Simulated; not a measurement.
# Ge₂Sb₂Te₅ (model structure, R-3m, No. 166, 9 atoms in the cell): properties by level of theory

```csv
level (code),equilibrium lattice constant a (Å),c axis length (Å),cohesive energy (eV/atom),band gap (eV)
LDA,4.179,51.027,3.75,___
PBE,4.288,53.702,___,0.62
PBE-D3(BJ),___,51.607,___,0.24
r²SCAN,___,53.269,___,0.55
r²SCAN+rVV10,4.235,52.350,3.00,0.38
```

Task: Complete the blanks.

Result: 
- LDA, band gap (eV): 0.16
- PBE, cohesive energy (eV/atom): 2.88
- PBE-D3(BJ), equilibrium lattice constant a (Å): 4.215
- PBE-D3(BJ), cohesive energy (eV/atom): 3.29
- r²SCAN, equilibrium lattice constant a (Å): 4.262
- r²SCAN, cohesive energy (eV/atom): 2.76

Computed values are for a static lattice. Levels without +SOC have no spin–orbit coupling; where heavier elements are present it shifts gaps, mostly down, and can invert bands.  Each level is taken at its own relaxed cell. The PBE-D3(BJ) runs warned that an interatomic distance lies near a switch of the dispersion term, which can move that level's cell. Cutoffs differ between the levels. The program's density-functional and Hartree–Fock values are scalar-relativistic unless marked +SOC, with PAW data made under PBE.

The program's density-functional and Hartree–Fock values are scalar-relativistic unless marked +SOC, with PAW data made under PBE.

Free atoms are spin-polarised, in the lowest state found; at levels without +SOC their spin–orbit coupling is left out.

The computed numbers hold no vibrational or temperature effects.

A model structure was made by putting elements into a prototype or built by hand; it is no filed structure, need not be a known phase, and can be a saddle point held by its symmetry.
